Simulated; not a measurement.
Cell and atoms of molten Bi₈Ge₆O₂₄: The frame is taken from the liquid, at a set temperature of 1700 K (mean kinetic temperature of the stretch 1681 K), run with the CHGNet potential and a short-range wall. O atoms were pushed apart under 1.9 Å during the dynamics, to hinder bonds among them. The volume is set by the preparation, not predicted. It is a model cell: composition and starting density were chosen by hand, and all elements were melted together. The stretch lasted under a few ps.

```yaml
crystal:
  lattice:
    - [8.41916, 0.00000, 0.00000]
    - [0.00000, 8.41916, 0.00000]
    - [0.00000, 0.00000, 8.41916]
  atoms:
    - { symbol: Bi, position: [0.14866, 0.71502, 0.82392] }
    - { symbol: Bi, position: [0.58715, 0.23111, 0.35422] }
    - { symbol: Bi, position: [0.19023, 0.14243, 0.60992] }
    - { symbol: Bi, position: [0.16792, 0.04158, 0.16317] }
    - { symbol: Bi, position: [0.87317, 0.86914, 0.48502] }
    - { symbol: Bi, position: [0.58895, 0.65017, 0.74831] }
    - { symbol: Bi, position: [0.21746, 0.52295, 0.31816] }
    - { symbol: Bi, position: [0.82580, 0.18151, 0.82166] }
    - { symbol: Ge, position: [0.59039, 0.63696, 0.23950] }
    - { symbol: Ge, position: [0.90480, 0.47481, 0.54831] }
    - { symbol: Ge, position: [0.52000, 0.95826, 0.99057] }
    - { symbol: Ge, position: [0.07454, 0.36035, 0.00467] }
    - { symbol: Ge, position: [0.41900, 0.82133, 0.49541] }
    - { symbol: Ge, position: [0.86194, 0.87784, 0.07163] }
    - { symbol: O, position: [0.67831, 0.82315, 0.96408] }
    - { symbol: O, position: [0.75981, 0.32889, 0.58407] }
    - { symbol: O, position: [0.25321, 0.93004, 0.44940] }
    - { symbol: O, position: [0.00065, 0.63761, 0.42924] }
    - { symbol: O, position: [0.07578, 0.38942, 0.57751] }
    - { symbol: O, position: [0.06638, 0.31850, 0.20729] }
    - { symbol: O, position: [0.77847, 0.77731, 0.24848] }
    - { symbol: O, position: [0.34689, 0.63763, 0.60597] }
    - { symbol: O, position: [0.86215, 0.38699, 0.94706] }
    - { symbol: O, position: [0.58504, 0.67018, 0.46179] }
    - { symbol: O, position: [0.14941, 0.54880, 0.02946] }
    - { symbol: O, position: [0.42210, 0.05470, 0.17659] }
    - { symbol: O, position: [0.02803, 0.05853, 0.38195] }
    - { symbol: O, position: [0.07016, 0.81541, 0.09169] }
    - { symbol: O, position: [0.61235, 0.13715, 0.93714] }
    - { symbol: O, position: [0.43028, 0.71945, 0.16833] }
    - { symbol: O, position: [0.61322, 0.43136, 0.20166] }
    - { symbol: O, position: [0.85049, 0.61611, 0.69729] }
    - { symbol: O, position: [0.83276, 0.06799, 0.09529] }
    - { symbol: O, position: [0.55357, 0.87491, 0.65004] }
    - { symbol: O, position: [0.37953, 0.27692, 0.50996] }
    - { symbol: O, position: [0.95355, 0.94248, 0.73559] }
    - { symbol: O, position: [0.12940, 0.18685, 0.90633] }
    - { symbol: O, position: [0.32255, 0.87806, 0.94014] }
```

The numbers are results of PBE, scalar-relativistic without spin-orbit coupling (plane waves to 420 eV, PAW), not measurements. Sampling: one k-point at (1/4, 1/4, 1/4); Fermi-Dirac width 0.1 eV; no spin polarisation.

Problem. What static pressure (without the ions' kinetic part) does the frame have on this sampling and cutoff?

Solution. 6.03 GPa

Problem. List the forces that the calculation returns.

Solution. 
```tsv
atom	Fx	Fy	Fz
Bi1	-0.14	1.10	-0.09
Bi2	-0.29	-0.48	0.36
Bi3	-0.92	0.38	-0.10
Bi4	0.06	1.13	-0.12
Bi5	0.54	0.78	1.18
Bi6	0.72	-1.71	0.30
Bi7	-1.24	-0.77	0.31
Bi8	-0.53	-1.16	-0.39
Ge9	4.46	-0.71	2.31
Ge10	-2.87	2.22	0.33
Ge11	-2.93	2.34	1.16
Ge12	-3.27	0.17	-0.56
Ge13	0.48	-2.69	1.43
Ge14	0.29	-3.46	0.92
O15	0.42	-1.94	-1.02
O16	-1.39	-0.09	-1.69
O17	1.18	-0.76	-0.50
O18	0.14	-0.42	-0.69
O19	4.53	-2.50	0.53
O20	1.24	0.50	2.04
O21	-1.40	-1.27	-1.64
O22	-1.45	1.04	0.44
O23	1.77	1.10	0.70
O24	0.40	-0.32	-2.63
O25	1.69	0.52	-0.48
O26	2.92	-0.01	0.12
O27	-1.55	-0.10	2.09
O28	-2.52	-0.64	-1.20
O29	-2.72	0.20	-0.93
O30	-2.57	0.90	-0.26
O31	-0.22	0.32	0.32
O32	-0.55	0.96	0.00
O33	1.26	2.85	0.57
O34	0.28	2.48	0.82
O35	1.15	0.36	-1.69
O36	1.18	-1.04	-0.10
O37	0.64	0.25	-0.41
O38	1.23	0.48	-1.42
```
(forces in eV/Å)
